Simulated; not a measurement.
Data:

```
CELL_PARAMETERS angstrom
      0.00000     0.00000    -4.51721
     -2.42390     3.42791    -2.25860
      2.42390     3.42791    -2.25860
ATOMIC_POSITIONS crystal
  Pb 0.50000 0.50000 0.50000
  Te 0.00000 0.00000 0.00000
```

No spin polarisation.

Computed with PBE/PAW, spin-orbit coupling left out, earlier PAW set. k-mesh 9×9×9 (Γ-centred); smearing 0.05 eV (Fermi–Dirac).

Question: Estimate the smallest direct gap.

Answer: 0.76 eV.

Question: What space group does the calculation give?

Answer: Immm (No. 71).

Question: What band gap does the calculation give?

Answer: 0.57 eV.

A biaxial case was relaxed in a doubled cell and then solved in the primitive one. With Pb and Te present, leaving out spin-orbit coupling can change the band edges. The cells carry an imposed strain or load. Whether these cells are dynamically stable was not tested. The cell was made from PbTe in the rock salt structure (space group Fm-3m, No. 225) by this change: biaxial strain +4.36 %, plane normal [110], relaxed out of plane.
